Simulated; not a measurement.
Adsorption energy and surface dipole of N on the (111) surface of silicon (2x2 Si adatom at T4; a constructed slab, bottom: 4 H on 4 bottom sites), one in a cell of 52 Å², started at the site 'over Si at depth 1.3 Å', worked from the runs' numbers; total energies count from the potentials' own zero.

The numbers are results of PBE (plane waves to 420 eV, PAW), not measurements.

Slab: 38 atoms, 12.9 Å thick at the start with caps and adatoms under the adsorbate (thin: gaps and levels are the slab's own); k 3x3x1, smearing 0.01 eV, dipole-corrected; 20 atoms held, the rest relaxed; held to the start's symmetry, so lower structures may exist; spin-polarised, ending with about 1.0 μB a cell; orders that need a larger cell were not tried, no spin-orbit, no U, no dispersion correction. At the end it is bonded to 2 Si. In PBE it is, or lies within 0.03 eV of, the lowest of the starts that converged.

```
quantity                                                            value
----------------------------------------------------------  -------------
slab with the adsorbate                                     -21424.759 eV
clean slab, same cell and mesh                              -21040.546 eV
reference, ½ N2(g)                                            -384.013 eV
area of the cell                                                 51.82 Å²
change of the step from the bottom to the top vacuum level       0.316 eV
```

**Question.** What is the adsorption energy against this reference?

**Answer.** E(slab + adsorbate) − E(slab) − E(reference) = -0.20 eV, so in this state the adsorbate is more stable than in the reference, at a coverage of 1.93 a nm².

**Question.** What dipole does adsorption add to the slab along the outward normal (Helmholtz relation, ε₀ = 0.005526 e/(V·Å))?

**Answer.** p = −ε₀·A·ΔV = -0.090 e·Å = -0.43 D; its negative end points to the vacuum, which raises the vacuum level.
